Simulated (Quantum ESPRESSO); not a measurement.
Quantum ESPRESSO run on BeO (P6_3mc, 8 atoms in the cell): self-consistent single point.

Method of the run: LDA (PZ), GBRV 1.5 ultrasoft (LDA) pseudopotentials (plane waves; Quantum ESPRESSO 7.5).

```
BeO
1.0
    2.68227     0.00000     0.00000
   -1.34113     2.32291     0.00000
    0.00000     0.00000     8.78105
Be O
4 4
Direct
  0.00000   0.00000   0.00000
  0.00000   0.00000   0.50000
  0.66667   0.33333   0.75018
  0.33333   0.66667   0.25018
  0.00000   0.00000   0.81216
  0.00000   0.00000   0.31216
  0.66667   0.33333   0.56329
  0.33333   0.66667   0.06329
```

Reference input (self-consistent single point, DFT, LDA (PZ), plane waves, GBRV 1.5 ultrasoft (LDA) pseudopotentials): ecutwfc = 40 Ry; ecutrho = 200 Ry; occupations = smearing; smearing = cold; degauss = 0.0147 Ry; potentials = {Be: be_lda_v1.4.uspp.F.UPF, O: o_lda_v1.2.uspp.F.UPF}; K_POINTS = automatic 11 11 3 0 0 0; conv_thr = 1e-10 Ry; mixing_beta = 0.3. This run's input differs from it in these lines:

```diff
@@ -14,4 +14,4 @@
    ntyp = 2
-   ecutwfc = 40
-   ecutrho = 200
+   ecutwfc = 80
+   ecutrho = 400
    occupations = 'smearing'
```

Log, with long lists cut:

```
     Self-consistent Calculation

     iteration #  1     ecut=    80.00 Ry     beta= 0.30

     total energy              =    -242.13546694 Ry
     estimated scf accuracy    <       1.08577497 Ry

     iteration #  2     ecut=    80.00 Ry     beta= 0.30

     total energy              =    -242.23356917 Ry
     estimated scf accuracy    <       0.10555610 Ry

     iteration #  3     ecut=    80.00 Ry     beta= 0.30

     total energy              =    -242.24152320 Ry
     estimated scf accuracy    <       0.02335232 Ry

   [... 7 blocks of this kind left out ...]

     iteration # 11     ecut=    80.00 Ry     beta= 0.30

     total energy              =    -242.24241426 Ry
     estimated scf accuracy    <          3.8E-10 Ry

     iteration # 12     ecut=    80.00 Ry     beta= 0.30
     End of self-consistent calculation

     the Fermi energy is     9.9642 ev

!    total energy              =    -242.24241426 Ry
     estimated scf accuracy    <          3.3E-11 Ry
     smearing contrib. (-TS)   =       0.00000000 Ry
     internal energy E=F+TS    =    -242.24241426 Ry

     convergence has been achieved in  12 iterations

     Forces acting on atoms (cartesian axes, Ry/au):

     atom    1 type  1   force =     0.00000000   -0.00000000    0.00580421
     atom    2 type  1   force =     0.00000000   -0.00000000    0.00580421
     atom    3 type  1   force =    -0.00000000    0.00000000   -0.00180883
     atom    4 type  1   force =     0.00000000    0.00000000   -0.00180883
     atom    5 type  2   force =    -0.00000000   -0.00000000    0.00469972
   [... lines left out ...]

     Total force =     0.016411     Total SCF correction =     0.000002

          total   stress  (Ry/bohr**3)                   (kbar)     P=      -55.22
  -0.00033833   0.00000000  -0.00000000          -49.77        0.00       -0.00
   0.00000000  -0.00033833  -0.00000000            0.00      -49.77       -0.00
   0.00000000   0.00000000  -0.00044948            0.00        0.00      -66.12

   JOB DONE.
```

The run converged in 12 iterations. Against the reference run the free energy falls by 7.5 meV/atom, the pressure goes from -5.76 to -5.52 GPa, the largest force stays at 0.224 eV/Å and the gap on the mesh hardly changes (7.627 to 7.629 eV).

The starting cell was generated: these elements placed on a structure prototype, without a prior relaxation; it need not be a known phase or ordering of this composition. Its lattice was rescaled by a random factor within 2.5 % of one.

Cost on one core of a shared machine: roughly 80 s.
